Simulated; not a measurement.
Input and output of a self-consistent single point for CaF2 (Fm-3m, 3 atoms in the cell) (unnamed code).

Computed with PBE, PAW files (plane waves; the unnamed code).

The change in words: lattice scaled by 0.98. Reference geometry:
```yaml
crystal:
  lattice:
    - [0.00000, 2.76630, 2.76630]
    - [2.76630, 0.00000, 2.76630]
    - [2.76630, 2.76630, 0.00000]
  atoms:
    - { symbol: Ca, position: [0.00000, 0.00000, 0.00000] }
    - { symbol: F, position: [0.75000, 0.75000, 0.75000] }
    - { symbol: F, position: [0.25000, 0.25000, 0.25000] }
```

Reference input (self-consistent single point, DFT, PBE, plane waves, PAW files): kpoints.mp_grid.grid = 7 7 7; hamiltonian.xc = pbe; hamiltonian.pseudopotentials = {kind: paw} (the program's default PAW files); scf.occupations.method = fixed. This run's input differs from it in these lines:

```diff
@@ -2,5 +2,5 @@
   lattice:
-    - [0.00000000, 2.76629900, 2.76629900]
-    - [2.76629900, 0.00000000, 2.76629900]
-    - [2.76629900, 2.76629900, 0.00000000]
+    - [0.00000000, 2.71097300, 2.71097300]
+    - [2.71097300, 0.00000000, 2.71097300]
+    - [2.71097300, 2.71097300, 0.00000000]
   atoms:
```

Output (repeated stretches shortened):

```
SCF iter   1: F=—  HF=-3442.728198 eV  |F-HF|=—  |Δ(HF+E_count)|=         —  Δρ=1.58e-1  dr2=9.76e0  ethr=3.10e-3  ⟨swp⟩=4.3  Hψ=1612  notcnv=0  defer=37
all-band conjugate gradients solve this SCF's bands
preconditioner: auto → none
SCF iter   2: F=—  HF=-3440.664082 eV  |F-HF|=—  |Δ(HF+E_count)|=    2.06e0  Δρ=1.12e-1  dr2=3.17e0  ethr=3.10e-3  ⟨swp⟩=4.0  Hψ=934  notcnv=0  defer=20
SCF iter   3: F=—  HF=-3439.762602 eV  |F-HF|=—  |Δ(HF+E_count)|=   9.01e-1  Δρ=1.51e-2  dr2=8.84e-2  ethr=3.10e-3  ⟨swp⟩=2.5  Hψ=675  notcnv=0  defer=19
   [... lines left out ...]
SCF iter   5: F=—  HF=-3439.794385 eV  |F-HF|=—  |Δ(HF+E_count)|=   6.98e-3  Δρ=1.07e-3  dr2=4.54e-4  ethr=3.53e-5  ⟨swp⟩=3.0  Hψ=638  notcnv=0  defer=37
SCF iter   6: F=—  HF=-3439.794236 eV  |F-HF|=—  |Δ(HF+E_count)|=   1.49e-4  Δρ=2.01e-4  dr2=2.11e-5  ethr=1.89e-6  ⟨swp⟩=2.4  Hψ=500  notcnv=0  defer=37
SCF iter   7: F=—  HF=-3439.794043 eV  |F-HF|=—  |Δ(HF+E_count)|=   1.94e-4  Δρ=1.72e-5  dr2=5.57e-8  ethr=4.17e-10  ⟨swp⟩=6.5  Hψ=2255  notcnv=0
SCF iter   8: F=-3439.794043 eV  HF=-3439.794043 eV  |F-HF|=3.70e-9  |Δ(HF+E_count)|=   3.67e-8  Δρ=2.88e-6  dr2=6.76e-10  ethr=2.32e-10  ⟨swp⟩=3.1  Hψ=1519  notcnv=0
SCF 1 converged in 8 iterations: F = -3439.794043 eV  dr2 = 6.76e-10
Free energy (F): -3439.794043 eV
Internal energy: -3439.794043 eV  (E = F + TS)
E sigma→0 (E₀):  -3439.794043 eV
Fermi energy:    3.516671 eV
--- Forces (eV/Å), atoms counted from 1 ---
  atom   1  Ca    -0.00000000     0.00000000     0.00000000
   [... zero for the other atoms too ...]
--- Stress (GPa, compression-positive) ---
        4.227297      -0.000000       0.000000
       -0.000000       4.227297      -0.000000
       -0.000000      -0.000000       4.227297
  P = ⅓ Tr σ = 4.2273 GPa (42.273 kbar)
  The stress holds the Pulay correction. Without it, at fixed plane waves, as pw.x and ABINIT print it: P = 3.9188 GPa
```

The run converged in 8 iterations. Against the reference run the free energy rises by 7.9 meV/atom, the pressure goes from -0.88 to 4.23 GPa and the gap on the mesh goes from 7.101 to 7.463 eV.

The starting cell comes from a database of computed structures (which also holds hypothetical and non-ambient phases and stackings), without a prior relaxation at this level. Its lattice was rescaled by a random factor within 2.5 % of one. For this run, on top of that: lattice scaled by 0.98. With a pressure of about 4 GPa the cell is away from its equilibrium volume at this level. The unnamed code's pressure includes its estimate of the finite-basis (Pulay) stress.

Keys are those of the unnamed code.
